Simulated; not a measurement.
## Mg: alloy series

Consider Mg in the hcp (Mg type) structure (space group P6_3/mmc, No. 194).

```xyz
2
Lattice="3.1731 0.0000 0.0000 -1.5865 2.7479 0.0000 0.0000 0.0000 5.1827" Properties=species:S:1:pos:R:3 pbc="T T T"
Mg     0.0000     1.8320     3.8870
Mg     1.5865     0.9160     1.2957
```

The other end (x = 1) is Ba in the hcp (Mg type) structure (space group P6_3/mmc, No. 194; a form that Ba takes under pressure, relaxed here at zero pressure): 66.23 Å³/atom, gap zero; at ambient conditions Ba is bcc.

Ba replaces a fraction x of Mg; each row is one arrangement (x, atoms in the cell, starting space group or random), fully relaxed.

All numbers come from r2SCAN, no SOC.

Candidates:
(a) x(Ba) = 0.167, 6 atoms, P-6m2
(b) x(Ba) = 0.75, 8 atoms, Pmc2_1
(c) x(Ba) = 0.375, 8 atoms, Pmm2

Notes on the quantities. mixing energy: to 0.01 eV only: unlike meshes or grids; against hcp Mg and hcp Ba, not the ambient bcc Ba.

Task: Order them by mixing energy, lowest first.

Result: (b) x(Ba) = 0.75, 8 atoms, Pmc2_1 (+0.01 eV/atom), (c) x(Ba) = 0.375, 8 atoms, Pmm2 (+0.04 eV/atom), (a) x(Ba) = 0.167, 6 atoms, P-6m2 (+0.13 eV/atom)

Each cell is one ordered arrangement of few atoms, which overstates ordering effects compared with a random alloy. Stability against distortions was not tested. Under x(Ba) = 0.75, 8 atoms, Pmc2_1 and x(Ba) = 0.375, 8 atoms, Pmm2 the cell changed shape so far that it is another structure.
